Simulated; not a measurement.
A geometry from early in the relaxation of H on the unreconstructed (0001) surface of MoP (top plane Mo), one in a 1x1 cell, started at the site 'over P at depth 1.4 Å'.

```
CELL_PARAMETERS angstrom
      3.24227     0.00000     0.00000
     -1.62114     2.80789     0.00000
      0.00000     0.00000    29.00000
ATOMIC_POSITIONS crystal
  Mo 0.00000 0.00000 0.33802
  P  0.66667 0.33333 0.38691
  Mo 0.00000 0.00000 0.44476
  P  0.66667 0.33333 0.49941
  Mo 0.00000 0.00000 0.55428
  P  0.66667 0.33333 0.61088
  Mo 0.00000 0.00000 0.66256
  H  0.66667 0.33333 0.69560
```

Slab: 8 atoms, 9.4 Å thick at the start under the adsorbate (thin: gaps and levels are the slab's own); k 10x10x1, smearing 0.1 eV, dipole-corrected; one frame; symmetry of the start imposed; no spin, no spin-orbit, no U, no dispersion correction.

**Question.** Which of the free atoms feel forces over three tenths of the largest in PBE, and what are they? Held atoms (counted from 1): 1, 2, 3.

**Answer.** 

```tsv
atom	Fx (eV/Å)	Fy	Fz
Mo7	0.00	0.00	0.40
P6	0.00	0.00	-0.30
Mo5	0.00	0.00	0.27
P4	0.00	0.00	-0.15
```
